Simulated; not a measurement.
Consider ZnSnO3 (space group R3c, No. 161).

```
ZnSnO3
1.0
    2.63915     1.52372     4.66998
   -2.63915     1.52372     4.66998
    0.00000    -3.04743     4.66998
Zn Sn O
2 2 6
Cartesian
  0.00000   0.00000   4.13178
  0.00000   0.00000  11.13675
  0.00000   0.00000   0.17610
  0.00000   0.00000   7.18108
  1.59783   0.04135   5.80386
 -0.83473   1.36308   5.80386
 -0.76310  -1.40444   5.80386
  0.76310   1.64299   8.13885
 -1.80442  -0.16063   8.13885
  1.04132  -1.48236   8.13885
```

Cartesian axes are those of the cell as printed.

Structures relaxed with PBEsol (PAW; 420 eV plane waves; no SOC).

Base:

Simulated powder pattern, Cu Kα1, λ = 1.54056 Å (kinematic, ideal powder, no thermal factors, no anomalous dispersion; the 14 strongest lines at most, above 2 %, up to 2θ = 90°):

| 2θ (°) | I/Imax (%) | hkl |
|---|---|---|
| 23.22 | 34 | (012) |
| 32.17 | 100 | (104) |
| 33.94 | 83 | (110) |
| 47.46 | 39 | (024) |
| 52.27 | 32 | (116) |
| 56.20 | 13 | (018) |
| 59.62 | 36 | (214) |
| 60.73 | 27 | (300) |
| 67.30 | 6.8 | (208) |
| 70.21 | 9.6 | (1 0 10) |
| 71.43 | 9.8 | (220) |
| 77.55 | 9.1 | (128) |
| 80.50 | 13 | (134) |
| 84.21 | 7.2 | (226) |

One thing is altered: uniaxial stress, 8 GPa compression along z, with the cell and atoms free to relax against it.

After the change:

Simulated powder pattern, Cu Kα1, λ = 1.54056 Å (kinematic, ideal powder, no thermal factors, no anomalous dispersion; the 14 strongest lines at most, above 2 %, up to 2θ = 90°):

```csv
2θ (°),d (Å),I/Imax (%),hkl
23.35,3.806,31,(012)
32.99,2.713,100,(104)
33.53,2.670,87,(110)
39.28,2.292,6.6,(113)
47.75,1.903,41,(024)
53.44,1.713,24,(116)
58.57,1.575,14,(018)
59.60,1.550,39,(214)
59.95,1.542,29,(300)
69.20,1.356,7.9,(208)
70.47,1.335,10,(220)
73.53,1.287,6.9,(1 0 10)
79.12,1.209,11,(128)
80.03,1.198,14,(134)
```

The indices refer to the base's conventional cell; one index is shown for lines that coincide.

Load acts through the strain it causes; cell and atoms are relaxed under it. Stability under load was not tested beyond the relaxation.
